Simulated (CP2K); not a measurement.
# A short convergence ladder for Zn (P6_3/mmc, 2 atoms in the cell)

```yaml
crystal:
  lattice:
    - [2.67330, 0.00000, 0.00000]
    - [-1.33665, 2.31515, 0.00000]
    - [0.00000, 0.00000, 4.97475]
  atoms:
    - { symbol: Zn, position: [0.33333, 0.66667, 0.25000] }
    - { symbol: Zn, position: [0.66667, 0.33333, 0.75000] }
```

Base method: CP2K with PBE, GPW, DZVP-MOLOPT-SR-GTH basis, GTH-PBE potentials (GTH_POTENTIALS).

Base settings: CUTOFF = 600 Ry; REL_CUTOFF = 40 Ry; SMEAR/METHOD = GAUSSIAN; SIGMA = 0.1 eV; KPOINTS/SCHEME = MONKHORST-PACK 7 7 3; XC_FUNCTIONAL = PBE; Zn/BASIS_SET = DZVP-MOLOPT-SR-GTH; Zn/POTENTIAL = GTH-PBE-q12; METHOD = GPW; EPS_DEFAULT = 1e-10.

Core times come from one kind of shared machine, to one figure; runs under 30 s give none.

**The size of a vacancy's supercell**

On Zn (P6_3/mmc, 2 atoms in the cell), and larger cells.

Steps: 1 x 1 x 1 supercell, one Zn atom taken out, nothing relaxed; 2 x 1 x 1 supercell, one Zn atom taken out, nothing relaxed; 2 x 2 x 1 supercell, one Zn atom taken out, nothing relaxed. The mesh is thinned roughly in proportion. The first step removes half of the atoms, so it is a sparser crystal and not an isolated vacancy. No step lengthens the cell along c, so vacancies stay close to their images there.

Only quantities that move along the ladder and can be compared are tabulated.

```csv
atoms,unrelaxed vacancy energy (eV),core time / last (rough)
2,0.432,0.5
4,0.524,0.6
8,0.772,1
```

Smallest size that holds the unrelaxed vacancy energy within 0.1 eV: not settled: the last two steps still differ by 0.25 eV, over half the tolerance, so the ladder does not show it.

On the base run: the starting cell has typed, rounded lattice constants, without a prior relaxation at this level. Its lattice was rescaled by up to half a per cent. Values carry the incompleteness of an atom-centred basis. Without a gap this mesh is coarse (it stands for a supercell whose shortest vector is 15 Å).
